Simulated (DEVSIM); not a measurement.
**abrupt CdTe n-p junction**

System: abrupt CdTe n-p junction, at 300 K.

| layer (left to right) | material | thickness (μm) | Nd (cm⁻³) | Na (cm⁻³) | τn (s) | τp (s) |
|---|---|---|---|---|---|---|
| 1 | CdTe | 5.80 | 1.6e17 | - | 7.5e-9 | 7.5e-9 |
| 2 | CdTe | 0.530 | - | 1e16 | 7.5e-9 | 7.5e-9 |

Left contact: ohmic. Right contact: ohmic. Voltage is applied to the left contact. Recombination: SRH at mid-gap, Auger. Mobility is μmin + (μ − μmin)/(1 + (N/Nref)^α).

This is a model device: material constants are rounded textbook-type values typed into the input, and sizes, dopings and lifetimes were drawn at random. Values at 300 K.

| parameter | CdTe |
|---|---|
| gap (eV) | 1.5 |
| affinity (eV) | 4.28 |
| permittivity | 10.2 |
| Nc (cm⁻³) | 8e17 |
| Nv (cm⁻³) | 1.8e19 |
| μn (cm²/Vs) | 1000 |
| μp (cm²/Vs) | 80 |
| μn,min | 100 |
| μp,min | 10 |
| Nref,n | 1e17 |
| Nref,p | 1e17 |
| αn | 0.6 |
| αp | 0.6 |
| Cn (cm⁶/s) | 1e-30 |
| Cp (cm⁶/s) | 1e-30 |

Model (solved in DEVSIM): 1D drift-diffusion, Boltzmann statistics, complete ionisation; no tunnelling, impact ionisation, image-force lowering or self-heating.

- Potential step across the device at zero bias = 1.265 V
- Largest field in the device at zero bias = 64000 V/cm
- Dark forward voltage at 1 A/cm² = 1.017 V
- Dark forward voltage at 100 A/cm² = 1.148 V

Dark forward current:

(V (V), J (A/cm²)): (-0.05, -3.4e-11); (-0.10, -1.2e-10); (-0.20, -9.6e-10); (-0.25, -2.6e-9); (-0.30, -7.1e-9); (-0.40, -5.3e-8); (-0.45, -1.4e-7); (-0.55, -1.1e-6); (-0.60, -3.1e-6); (-0.65, -9.1e-6); (-0.75, -0.00010); (-0.80, -0.00045); (-0.85, -0.0023); (-0.95, -0.082); (-1.00, -0.52); (-1.10, -21); (-1.15, -110); (-1.20, -370); (-1.30, -1500); (-1.35, -2200)

Dark reverse current:

| V (V) | J (A/cm²) |
|---|---|
| 0.20 | 5.0e-11 |
| 0.50 | 1.0e-10 |
| 1.00 | 1.8e-10 |
| 1.50 | 2.4e-10 |
| 2.00 | 2.9e-10 |
| 3.00 | 3.6e-10 |
| 4.00 | 4.1e-10 |
| 5.00 | 4.4e-10 |
| 6.50 | 4.8e-10 |
| 8.00 | 5.0e-10 |
| 10.00 | 5.2e-10 |
